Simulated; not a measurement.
System: cubic perovskite RbZnF3. Method: PBEsol (plane waves, PAW).

Numerical settings: plane-wave cutoff 520 eV, 8×8×8 k mesh, Fermi–Dirac smearing 0.01 eV, scalar-relativistic PAW data made under PBE.

Cell (relaxed at this level):

RbZnF3 has the cubic space group Pm-3m (No. 221), the cubic perovskite structure, Pearson symbol cP5. Lattice parameters: a = b = c = 4.106 Å, α = β = γ = 90.00°. Rb on 1a sees 12 F at 2.903 Å (cuboctahedral). Zn on 1b has 6 F at 2.053 Å (octahedral). F on 3c is surrounded by 2 Zn at 2.053 Å and 4 Rb at 2.903 Å (octahedral). (Neighbours: up to the widest gap in distance over summed covalent radii, below 1.35, at either atom; cation-cation and far metal-metal contacts left out.)

Q: What does this level give for the bulk modulus B0, band gap, smallest direct gap on the k points sampled and pressure derivative B′ of the bulk modulus?

A: 
bulk modulus B0: 78.8 GPa
band gap: 3.73 eV
smallest direct gap on the k points sampled: 5.17 eV
pressure derivative B′ of the bulk modulus: 4.8

Spin–orbit coupling is not included.

Computed values are for the static lattice.

The program is a code for electronic structure.
